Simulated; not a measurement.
Worked example: relaxation of the atoms of TiPt (P4mm, 2 atoms in the cell) in the unnamed code.

Computed with LDA (PW92), default PAW files made with PBE (plane waves; the unnamed code).

The change in words: one atom moved by 0.15 angstrom; relax: default → atoms; relax.f_tol: default → 0.1 eV/Å. Reference geometry:
```
CELL_PARAMETERS angstrom
      3.19520     0.00000     0.00000
      0.00000     3.19520     0.00000
      0.00000     0.00000     3.19520
ATOMIC_POSITIONS crystal
  Ti 0.50000 0.50000 0.50000
  Pt 0.00000 0.00000 0.00000
```

Reference input (self-consistent single point, DFT, LDA (PW92), plane waves, default PAW files made with PBE): basis.ecutwfc = 30.9 Ry; kpoints.mp_grid.grid = 10 10 10; hamiltonian.xc = lda; hamiltonian.pseudopotentials = {kind: paw} (the program's default PAW files); scf.occupations.method = fermi_dirac; scf.occupations.width = 0.0073 Ry. This run's input differs from it in these lines:

```diff
@@ -7,3 +7,3 @@
   atoms:
-    - { symbol: Ti, position: [0.500000, 0.500000, 0.500000] }
+    - { symbol: Ti, position: [0.500000, 0.500000, 0.546945] }
     - { symbol: Pt, position: [0.000000, 0.000000, 0.000000] }
@@ -18,2 +18,4 @@
   occupations: { method: fermi_dirac, width: 0.0073 Ry }
+relax:
+  f_tol: 0.1
 output:
```

Output (repeated stretches shortened):

```
   [... SCF lines of the steps left out ...]
relax step   1: F+E_penalty+E_count = -14696.80082583 eV  Δ(F+E_penalty+E_count) = +0.000e0 eV  max|allowed force component| = 2.433e-1 eV/Å  Δτ_max = 0.0000 Å  (6 SCF iters, dr2 threshold 1.00e-4 eV, accepted)
relax step   2: F+E_penalty+E_count = -14696.81028673 eV  Δ(F+E_penalty+E_count) = -9.461e-3 eV  max|allowed force component| = 1.553e-1 eV/Å  Δτ_max = 0.0238 Å  (6 SCF iters, accepted)
relax step   3: F+E_penalty+E_count = -14696.81790899 eV  Δ(F+E_penalty+E_count) = -7.622e-3 eV  max|allowed force component| = 5.622e-3 eV/Å  Δτ_max = 0.0491 Å  (6 SCF iters, accepted)
the relaxation is at rest under the 8 symmetry operations that the run kept from its start: a minimum is not shown …
Free energy (F): -14696.817909 eV
Internal energy: -14696.723565 eV  (E = F + TS)
E sigma→0 (E₀):  -14696.770737 eV
Entropy (-TS):   -0.094344 eV (-47.172 meV/atom)
Fermi energy:    17.912384 eV
--- Forces (eV/Å), atoms counted from 1 ---
  atom   1  Ti     0.00000000     0.00000000    -0.00560590
  atom   2  Pt    -0.00000000     0.00000000     0.00563832
--- Stress (GPa, compression-positive) ---
      -13.686827       0.000000       0.000000
        0.000000     -13.686827       0.000000
        0.000000       0.000000     -13.686387
  P = ⅓ Tr σ = -13.6867 GPa (-136.867 kbar)
  The stress holds the Pulay correction. Without it, at fixed plane waves, as pw.x and ABINIT print it: P = -13.7319 GPa
--- Relaxed structure (3 steps of the walk, 3 accepted, 0 SCFs on fresh bases) ---
  F+E_penalty+E_count = -14696.81790899 eV   max|allowed force component| = 5.622e-3 eV/Å
  atoms:
    - { symbol: Ti, position: [0.5, 0.5, 0.5241048428278479] }
    - { symbol: Pt, position: [-7.53447497582009e-36, 0.0, 0.02284015717215224] }
```

The run converged. 

Summary of the result:
```
Item                                                      Value
-----------------------------------------------  --------------
Free energy E − TS (on the zero of these files)  -14696.8179 eV
Fermi level (on the code's own zero)                   17.91 eV
Pressure                                             -13.69 GPa
Largest force (vector length)                        0.006 eV/Å
Relaxation steps                                              3
```

The starting cell comes from a database of computed structures (which also holds hypothetical and non-ambient phases and stackings), without a prior relaxation at this level. Its lattice was rescaled by up to half a per cent. For this run, on top of that: one atom moved by 0.15 angstrom. Spin polarisation is off. The relaxation keeps the symmetry of its start, so its end need not be a minimum. The unnamed code's pressure includes its estimate of the finite-basis (Pulay) stress.

Keys are those of the unnamed code.
